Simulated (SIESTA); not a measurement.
SIESTA 5.4.2, DFT, PBE, numerical atomic orbitals DZP, PseudoDojo PBE standard norm-conserving (rewritten from UPF to PSML): WO3 (from the phase in space group 221, mp-19390), 4 atoms, spin-polarised from a ferromagnetic start (2 μB on W), ending non-magnetic. Basis and mesh were picked for this test and aren't claimed converged.

```yaml
cell: 3.81, 3.81, 3.81 Å; 90, 90, 90°
task: scf
k mesh: 6×6×6
PAO.BasisSize: DZP
PAO.EnergyShift: 0.01 Ry
MeshCutoff: 300 Ry
ElectronicTemperature: 300 K
MaxSCFIterations: 200
SCF.DM.Tolerance: 0.0001
spin: polarized
Diag.ParallelOverK: true
SolutionMethod: diagon (default)
Diag.Algorithm: Divide-and-Conquer (default)
SCF.Mix: Hamiltonian (default)
SCF.H.Tolerance: 0.001 eV (default)
SCF.Mixer.Variant: stable (default)
k-points (for each spin): 132
basis_orbitals: 58
electrons: 32
real_space_mesh: 40×40×40
```

One run each.

All on 2 ranks. Base settings, kept where nothing else is said: SCF.Mixer.Method = Pulay, SCF.Mixer.Weight = 0.25, SCF.Mixer.History = 6, SCF.Mixer.Restart = 0 (default), SCF.Mix.Spin = all (default). The settings tried:
- SCF.Mix.Spin = sum+diff
- SCF.Mixer.Weight = 0.02
- SCF.Mixer.Weight = 0.8
- SCF.Mix.Spin = sum
- SCF.Mixer.History = 2
- SCF.Mixer.Restart = 15
- SCF.Mixer.History = 20
- SCF.Mixer.Method = Broyden
- SCF.Mixer.History = 10
- SCF.Mixer.Weight = 0.5
- SCF.Mixer.Method = linear
- the base settings

Predict which of these converge in the fewest SCF iterations.

Fewest SCF iterations, with those close behind: SCF.Mixer.Weight = 0.8 (10); SCF.Mixer.Weight = 0.5 (13); SCF.Mixer.History = 10 (13). Most among those that reach the base run's result: SCF.Mixer.Method = linear (33); SCF.Mixer.Weight = 0.02 (30). All converged.

| setting | SCF iterations | end |
|---|---|---|
| SCF.Mixer.Weight = 0.8 | 10 | converged |
| SCF.Mixer.Weight = 0.5 | 13 | converged |
| SCF.Mixer.History = 10 | 13 | converged |
| SCF.Mixer.History = 20 | 15 | converged |
| SCF.Mixer.Method = Broyden | 15 | converged |
| SCF.Mix.Spin = sum | 15 | converged |
| the base settings | 16 | converged |
| SCF.Mixer.Restart = 15 | 16 | converged |
| SCF.Mix.Spin = sum+diff | 16 | converged |
| SCF.Mixer.History = 2 | 19 | converged |
| SCF.Mixer.Weight = 0.02 | 30 | converged |
| SCF.Mixer.Method = linear | 33 | converged |
